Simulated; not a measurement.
Base system: Ta$_{2}$O$_{5}$ (space group Pmmm, No. 47; a cell from a computed database, its experimental status unchecked).

Space group Pmmm (No. 47); a = 3.670 Å, b = 3.859 Å, c = 6.433 Å, α = β = γ = 90.00°

```json
[
 {"atom": "Ta", "site": "1d", "symmetry": "mmm", "x": "0.5000", "y": "0.0000", "z": "0.5000"},
 {"atom": "Ta", "site": "1a", "symmetry": "mmm", "x": "0.0000", "y": "0.0000", "z": "0.0000"},
 {"atom": "O", "site": "1h", "symmetry": "mmm", "x": "0.5000", "y": "0.5000", "z": "0.5000"},
 {"atom": "O", "site": "2q", "symmetry": "mm2", "x": "0.0000", "y": "0.0000", "z": "0.3207"},
 {"atom": "O", "site": "1e", "symmetry": "mmm", "x": "0.0000", "y": "0.5000", "z": "0.0000"},
 {"atom": "O", "site": "1b", "symmetry": "mmm", "x": "0.5000", "y": "0.0000", "z": "0.0000"}
]
```

Calculations: unnamed code, PBEsol, PAW, cutoff 420 eV, no spin-orbit coupling.

One change was made to it. Results:

| quantity | base | after |
|---|---|---|
| volume per atom | 13.02 Å³ | 12.97 Å³ |
| smallest direct gap | 0.53 eV | 0.53 eV |

Task: Name the change that was made.
(A) pressure 5 GPa
(B) pressure 7.5 GPa
(C) pressure 0.7 GPa
(D) pressure 3 GPa

Result: C, pressure 0.7 GPa. For comparison, the volume per atom in the other runs: pressure 3 GPa gives 12.84 Å³; pressure 7.5 GPa gives 12.59 Å³; pressure 5 GPa gives 12.72 Å³.

With Ta present, leaving out spin-orbit coupling can change the band edges. Load acts through the strain it causes; cell and atoms are relaxed under it. Whether these cells are dynamically stable was not tested. No other phases were tried under pressure.
